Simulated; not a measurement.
Consider this model of amorphous silicon carbide (Si$_{24}$C$_{40}$).

```
CELL_PARAMETERS angstrom
      8.96346     0.00000     0.00000
      0.00000     8.96346     0.00000
      0.00000     0.00000     8.96346
ATOMIC_POSITIONS crystal
  Si 0.73374 0.96336 0.84209
  Si 0.08624 0.31646 0.48999
  Si 0.00189 0.73275 0.70220
  Si 0.77838 0.97251 0.49080
  Si 0.76431 0.49606 0.62011
  Si 0.51836 0.11336 0.28534
  Si 0.52119 0.84246 0.69130
  Si 0.72024 0.32325 0.36930
  Si 0.45815 0.44434 0.73876
  Si 0.43984 0.66125 0.02951
  Si 0.79074 0.90194 0.20642
  Si 0.49967 0.02043 0.00829
  Si 0.48493 0.78040 0.36695
  Si 0.20875 0.97078 0.51374
  Si 0.81378 0.43570 0.13739
  Si 0.06437 0.38268 0.15908
  Si 0.16889 0.75692 0.26300
  Si 0.33799 0.14560 0.75730
  Si 0.61319 0.20628 0.66702
  Si 0.19125 0.07675 0.23081
  Si 0.03626 0.12535 0.92423
  Si 0.36083 0.43533 0.32089
  Si 0.26974 0.73589 0.67126
  Si 0.72057 0.28290 0.95428
  C  0.12854 0.90236 0.69922
  C  0.10913 0.61582 0.00031
  C  0.87491 0.31506 0.52528
  C  0.20991 0.48613 0.03238
  C  0.77146 0.18212 0.53070
  C  0.22855 0.16460 0.42616
  C  0.62529 0.48973 0.46086
  C  0.42550 0.26534 0.59191
  C  0.89075 0.73055 0.12888
  C  0.63255 0.93448 0.34402
  C  0.76706 0.63586 0.08794
  C  0.52289 0.03351 0.79007
  C  0.14448 0.60380 0.55854
  C  0.66274 0.87925 0.02297
  C  0.06786 0.60595 0.85051
  C  0.14185 0.45983 0.62947
  C  0.36632 0.97444 0.16204
  C  0.38084 0.84895 0.53443
  C  0.09230 0.19203 0.10459
  C  0.36332 0.80124 0.19083
  C  0.42287 0.32259 0.02905
  C  0.08875 0.92599 0.34618
  C  0.64040 0.71350 0.04445
  C  0.04128 0.70859 0.11208
  C  0.14381 0.44935 0.33941
  C  0.34856 0.31154 0.88524
  C  0.72912 0.83947 0.66213
  C  0.93237 0.94530 0.35483
  C  0.53861 0.21659 0.07281
  C  0.65571 0.38127 0.77530
  C  0.14863 0.60252 0.39804
  C  0.21718 0.40480 0.89383
  C  0.13101 0.47391 0.78675
  C  0.16644 0.03466 0.79772
  C  0.83926 0.12762 0.88764
  C  0.81594 0.69509 0.65129
  C  0.42274 0.66731 0.80000
  C  0.38297 0.24029 0.42973
  C  0.50991 0.56976 0.39902
  C  0.36634 0.46082 0.10552
```

Level of theory: PBE, scalar-relativistic without spin-orbit coupling (plane waves to 420 eV, PAW). Neutral PBE cell, which sets geometry, pressure and energy: sampling: a 2×2×2 Γ-centred mesh; Fermi-Dirac width 0.01 eV; collinear spin, started from moments on atoms. In the spin-polarised cell the level spacing at the Fermi energy can part levels of unlike spin.

It comes from a melt-quench run on a machine-learned potential (CHGNet), relaxed afterwards by DFT. The hot cell started wider than the set density and was brought back towards it in steps. It is the lowest in DFT energy of 2 quenches. It is a model cell: composition and starting density were chosen by hand, and all elements were melted together. No dispersion term was used. A short ab initio anneal came between quench and relaxation. Cooling ran many orders faster than in experiment, which tends to leave more defects and strain. One small periodic cell is one sample of the glass; other quenches scatter about these values. The volume was held where the preparation left it.

Task: Give the pressure, the energy against reference phases and the spacing of the highest filled and lowest empty levels.

Result: 
The pressure on a 2×2×2 Γ-centred mesh is -0.34 GPa and the largest force and stress component on that mesh (the relaxation ran on one k-point at (1/4, 1/4, 1/4)) is 0.21 eV/Å and 4.4 GPa. The energy relative to 6H silicon carbide + graphite (lowest mix at this level among the phases computed, not always the ambient ones) is 0.678 eV/atom and the level spacing at the Fermi energy on a 2×2×2 Γ-centred mesh (PBE) comes out as within the smearing (under twice its width). The net moment is 0.00 μB (unpaired spins of both signs, a broken-symmetry state).

Task: At PBE and the zone centre, how localised are the states just below and above the Fermi level (participation number: the atoms over which a state spreads)?

Result: The highest filled state is spread over 17.9 atoms' worth, largest on C52, with weights by element (charge in smoothed Voronoi cells) C 0.73, Si 0.27. The lowest empty state is spread over 21.4 atoms' worth, largest on C60, with weights by element (charge in smoothed Voronoi cells) C 0.77, Si 0.23.

The levels at the Fermi energy are partly filled. A closed spacing in one fast-quenched cell at PBE doesn't show the material to be a metal.

Bonds are counted up to Si-Si 2.66 Å, Si-C 2.28 Å, C-C 1.74 Å.

A PBE run started with 1 μB on atoms that lack a bond or may hold spare charge kept moments and lay lower, so the cell was relaxed again with them.
